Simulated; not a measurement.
# Fermi-surface data of Rh (I4/mmm)

Input:

```
Rh
1.0
    0.00000     1.88666     1.90027
    1.88666     0.00000     1.90027
    1.88666     1.88666     0.00000
Rh
1
Cartesian
  0.00000   0.00000   0.00000
```

The numbers are results of PBEsol, rigid bands (plane waves, PAW, scalar-relativistic), not measurements. Condition of this run: uniaxial stress zz = -2 GPa (compression positive) (the target of the relaxation). How the cell was made: cell and atoms relaxed with PBEsol, then loaded as said.

```
Item                                                             Result
------------------------------------  ---------------------------------
density of states at the Fermi level  1.24 states/(eV·cell), both spins
bare Sommerfeld coefficient                    2.9 mJ/(mol of atoms·K²)
Drude plasma energy                                             10.2 eV
root-mean-square Fermi velocity                               6.6e5 m/s
resistivity times τ                                    4.7 ×10⁻²² Ω·m·s
resistivity times mean free path                        3.3 ×10⁻¹⁶ Ω·m²
```

A metal at this level (no band gap); rigid bands, thermally averaged at 300 K, both spins. Spin-orbit coupling is left out. τ is one relaxation time for all states; the product of resistivity and mean free path takes one path for all states instead.
